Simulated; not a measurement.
A structure of Rh-slab on cBN(111), H below, bare-slab (a run towards one local minimum of the spacing) (facing atoms over hollows or bridges; layers strained to one cell) off equilibrium:

```
CELL_PARAMETERS angstrom
      2.54673     0.00000     0.00000
     -1.27336     2.20553     0.00000
      0.00000     0.00000    32.59300
ATOMIC_POSITIONS crystal
  N  0.33333 0.66667 0.30835
  B  0.66667 0.33333 0.32459
  N  0.66667 0.33333 0.37276
  B  0.00000 0.00000 0.38901
  N  0.00000 0.00000 0.43718
  B  0.33333 0.66667 0.45342
  H  0.33333 0.66667 0.27613
  Rh 0.66667 0.33333 0.52246
  Rh 0.00000 0.00000 0.58959
  Rh 0.33333 0.66667 0.65673
  Rh 0.66667 0.33333 0.72386
```

The numbers are results of PBE+D3(BJ) (plane waves to 420 eV, PAW), not measurements. Spin–orbit coupling is left out. Its k-point mesh 18×18×1, Fermi–Dirac width 0.05 eV. A dipole correction is on.

What forces act on the atoms (eV/Å, in the order given)?


| atom | Fx | Fy | Fz |
|---|---|---|---|
| N1 | 0.000 | 0.000 | 0.347 |
| B2 | 0.000 | 0.000 | 0.122 |
| N3 | 0.000 | 0.000 | -0.895 |
| B4 | 0.000 | 0.000 | 0.676 |
| N5 | 0.000 | 0.000 | -0.453 |
| B6 | 0.000 | 0.000 | 0.982 |
| H7 | 0.000 | 0.000 | 0.213 |
| Rh8 | 0.000 | 0.000 | -1.684 |
| Rh9 | 0.000 | 0.000 | -0.022 |
| Rh10 | 0.000 | 0.000 | 0.181 |
| Rh11 | 0.000 | 0.000 | 0.534 |
